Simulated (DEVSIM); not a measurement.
Device: TiN/HfO2/p-Si capacitor, at 400 K.

```csv
layer (left to right),material,thickness (nm),Na (cm⁻³)
1,HfO2,5.60,-
2,Si,10000,3e15
```

Metal gate on the left, work function 4.7 eV. Fixed charge at the semiconductor interface 1.6e12 cm⁻² (in units of +e); no interface traps.

This is a model device: material constants are rounded textbook-type values typed into the input, and sizes, dopings and lifetimes were drawn at random. Values at 300 K; Nc and Nv go as T^1.5, mobilities as T to minus their exponent, the gap by Varshni's rule with the affinity fixed.

```tsv
parameter	HfO2	Si
gap (eV)	5.7	1.124
affinity (eV)	2.5	4.05
permittivity	22	11.7
Nc (cm⁻³)	-	2.86e19
Nv (cm⁻³)	-	3.1e19
Varshni α (eV/K)	-	0.000473
Varshni β (K)	-	636
```

Simulated with DEVSIM: 1D Poisson equation in equilibrium, Boltzmann statistics, complete ionisation; no quantum confinement or tunnelling. Metal contacts follow the ideal Schottky-Mott rule: no Fermi-level pinning, no interface dipoles.

Problem. Tabulate band edges, carrier densities and field at 0.0 V on the gate.

Solution. Energies count from the Fermi level of the right contact; mesh points crowd at the junctions.

| x (μm) | Ec (eV) | Ev (eV) | n (cm⁻³) | p (cm⁻³) | field (V/cm) |
|---|---|---|---|---|---|
| 0.000 | 2.200 | -3.500 | < 1e2 | < 1e2 | -130000 |
| 0.001276 | 2.184 | -3.516 | < 1e2 | < 1e2 | -130000 |
| 0.003334 | 2.158 | -3.542 | < 1e2 | < 1e2 | -130000 |
| 0.004992 | 2.137 | -3.563 | < 1e2 | < 1e2 | -130000 |
| 0.006725 | 0.581 | -0.515 | 2.1e12 | 1.5e13 | 12000 |
| 0.009772 | 0.585 | -0.512 | 1.9e12 | 1.7e13 | 12000 |
| 0.01731 | 0.593 | -0.503 | 1.5e12 | 2.2e13 | 11000 |
| 0.04519 | 0.623 | -0.474 | 6.3e11 | 5.1e13 | 9900 |
| 0.09953 | 0.670 | -0.426 | 1.6e11 | 2.0e14 | 7500 |
| 0.2263 | 0.734 | -0.362 | 2.5e10 | 1.3e15 | 2900 |
| 0.5400 | 0.762 | -0.334 | 1.1e10 | 2.9e15 | 100 |
| 1.700 | 0.763 | -0.333 | 1.1e10 | 3.0e15 | ≈ 0 |
| 3.961 | 0.763 | -0.333 | 1.1e10 | 3.0e15 | ≈ 0 |
| 7.290 | 0.763 | -0.333 | 1.1e10 | 3.0e15 | ≈ 0 |
| 9.149 | 0.763 | -0.333 | 1.1e10 | 3.0e15 | ≈ 0 |
| 9.651 | 0.763 | -0.333 | 1.1e10 | 3.0e15 | ≈ 0 |
| 9.854 | 0.763 | -0.333 | 1.1e10 | 3.0e15 | ≈ 0 |
| 9.944 | 0.763 | -0.333 | 1.1e10 | 3.0e15 | ≈ 0 |
| 9.986 | 0.763 | -0.333 | 1.1e10 | 3.0e15 | ≈ 0 |
| 9.998 | 0.763 | -0.333 | 1.1e10 | 3.0e15 | ≈ 0 |
| 10.00 | 0.763 | -0.333 | 1.1e10 | 3.0e15 | ≈ 0 |
| 10.01 | 0.763 | -0.333 | 1.1e10 | 3.0e15 | ≈ 0 |
